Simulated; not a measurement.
Base system: BAsO$_{4}$ (space group I-4, No. 82; a = 4.511 Å, c = 6.799 Å).

One thing is altered: cell and atoms relaxed at a pressure of 10 GPa.

Levels (PAW): PBEsol (420 eV, scalar-relativistic without spin-orbit coupling); PBEsol+SOC (420 eV, noncollinear with spin-orbit coupling).

The geometry is relaxed with PBEsol.

| Property | Result |
|---|---|
| PBEsol lowest conduction level above the VBM at special points | Γ 4.68 eV; X 5.92 eV; N 5.95 eV; P 5.97 eV |
| PBEsol width of the top valence band | 0.55 eV |
| PBEsol electron mass | 0.54 mₑ along c, 0.62 mₑ across (at Γ) |
| PBEsol pressure | 100.0 kbar |

**Question.** What does PBEsol+SOC give at this geometry for the lowest conduction level above the VBM at special points, width of the top valence band, electron mass and pressure?

**Answer.** The lowest conduction level above the VBM at special points goes from Γ 4.68 eV; X 5.92 eV; N 5.95 eV; P 5.97 eV to Γ 4.68 eV; X 5.92 eV; N 5.95 eV; P 5.96 eV; the width of the top valence band remains 0.55 eV; the electron mass stays 0.54 mₑ along c, 0.62 mₑ across (at Γ); the pressure is nearly the same (100.0 kbar against 99.9 kbar).

Single points use the geometry relaxed with PBEsol. The spin-orbit shifts are approximate. The levels and masses belong to the bands next to the band gap. Load acts through the strain it causes; cell and atoms are relaxed under it. Masses are band curvatures over ±0.01 Å⁻¹ around the edge. Stability against distortions was not tested. No other phases were tried under pressure.
